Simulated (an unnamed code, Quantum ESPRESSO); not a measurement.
Code comparison for CaC2 (P-1, 6 atoms in the cell)

Relaxation of cell and atoms.

```xyz
6
Lattice="3.8762 0.0000 0.0000 1.8496 3.5393 0.0000 0.4118 1.0069 7.2199" Properties=species:S:1:pos:R:3 pbc="T T T"
Ca     2.9979     4.2284     5.4328
Ca     3.1398     0.3179     1.7872
C      1.2751     1.4781     0.4344
C      4.8626     3.0682     6.7856
C      3.0893     2.6824     3.1332
C      3.0484     1.8639     4.0868
```

Shared settings, as the unnamed code writes them: kpoints.mp_grid.grid = 7 6 3; scf.occupations.method = fixed. Potentials and cutoffs stand in the table.

```csv
code,model,final volume (Å³/atom),gap on the mesh (eV),cutoff
unnamed code,"LDA (PW92), default PAW files made with PBE",14.81,1.491,default
Quantum ESPRESSO,"LDA (PZ), GBRV 1.5 ultrasoft (LDA) pseudopotentials",15.04,2.235,40 Ry
```

Gaps are read on the mesh.

The spread over the programs that give each value: final volume within 0.23 Å³/atom; gap on the mesh within 0.744 eV.

The two relaxations ended in different structures, so these spreads don't measure how well the codes agree for one crystal. In Quantum ESPRESSO the atoms stayed near their starting fractional positions, with one Ca at (0.222, 0.981, 0.752). In the unnamed code that Ca moved to (0.250, 0.000, 0.750), and the C₂ units turned as well.

The same LDA comes in different parametrisations, which differ slightly. The programs treat the finite-basis stress differently while the cell relaxes: the unnamed code adds an estimate of it.

The starting cell comes from a database of computed structures (which also holds hypothetical and non-ambient phases and stackings), without a prior relaxation at this level. Its lattice was rescaled by a random factor within 2.5 % of one.

Left out of this page: CP2K (stopped by limits of time or memory); SIESTA (failed or unconverged).

Keys are those of the unnamed code.
